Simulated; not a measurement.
**Effective masses and thermopower of GaN under load (space group R3m)**

Here is the system:

```
CELL_PARAMETERS angstrom
      0.01923     2.24842     2.24842
      2.24842     0.01923     2.24842
      2.24842     2.24842     0.01923
ATOMIC_POSITIONS crystal
  Ga 0.00067 0.00067 0.00067
  N  0.24933 0.24933 0.24933
```

All values below come from r2SCAN with spin-orbit coupling, rigid bands (plane waves, PAW). Condition of this run: biaxial stress in (111) of 4 GPa (compression positive) (the target of the relaxation). Cell: cell and atoms relaxed with PBEsol, then loaded as said.

```yaml
band_gap: 2.22 eV
electron conductivity mass (300 K, dilute): 0.188 mₑ
hole conductivity mass (300 K, dilute): 0.88 mₑ
effective density of states N_c (300 K): 2.0e18 cm⁻³
effective density of states N_v (300 K): 7.0e19 cm⁻³
density_of_states_mass_electrons: 0.185 mₑ
density_of_states_mass_holes: 1.99 mₑ
Seebeck coefficient, n-type 1e19 cm⁻³, 300 K: -109 μV/K
best n-type power factor at 300 K for τ = 10 fs (along a cubic axis x, y or z, all equal here; densities from 1e16 to 1e21 cm⁻³ tried, whether or not they can be reached): 1.68 μW/(cm·K²) at 1e19 cm⁻³
Seebeck coefficient, p-type 1e19 cm⁻³, 300 K: 401 μV/K
```

Rigid bands; masses and Seebeck coefficients take one relaxation time τ for all states and one kind of carrier; polarons and phonon drag are left out. Geometry: cell and atoms relaxed with PBEsol.

This is zinc-blende GaN, whose cubic symmetry the load lowers to R3m. It is metastable: the form stable at room temperature and pressure is wurtzite (space group No. 186).
